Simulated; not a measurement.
# HfO2, response to strain

Start from HfO2 in the fluorite structure (space group Fm-3m, No. 225).

```
HfO2
1.0
    0.00000     2.52923     2.52923
    2.52923     0.00000     2.52923
    2.52923     2.52923     0.00000
Hf O
1 2
Direct
  0.00000   0.00000   0.00000
  0.25000   0.25000   0.25000
  0.75000   0.75000   0.75000
```

Cartesian axes are those of the cell as printed.

Strains are applied to the cell and any free atomic positions relax; under stress the whole cell relaxes.

Method: Kohn–Sham DFT with the r2SCAN functional, run with PAW and 500 eV plane waves, no SOC.

Candidates:
(a) isotropic strain −3.94 %
(b) uniaxial stress, 2 GPa tension along x
(c) isotropic strain +2.45 %
(d) strain tensor (xx, yy, zz, yz, xz, xy) = (+1.28, −0.32, +0.49, +0.39, −1.09, +1.29) %

For the base:

```
Quantity    Value
--------  -------
Band gap  4.30 eV
```

**Question.** Order them by band gap, highest first.

**Answer.** (a) isotropic strain −3.94 % (4.61 eV), (b) uniaxial stress, 2 GPa tension along x (4.28 eV), (d) strain tensor (xx, yy, zz, yz, xz, xy) = (+1.28, −0.32, +0.49, +0.39, −1.09, +1.29) % (4.17 eV), (c) isotropic strain +2.45 % (4.10 eV)

Spin-orbit coupling, missing from the scalar runs, can matter with Hf. Beyond what the load breaks, stability against distortions was not tested. This is not the structure that HfO2 has at room temperature and ambient pressure.
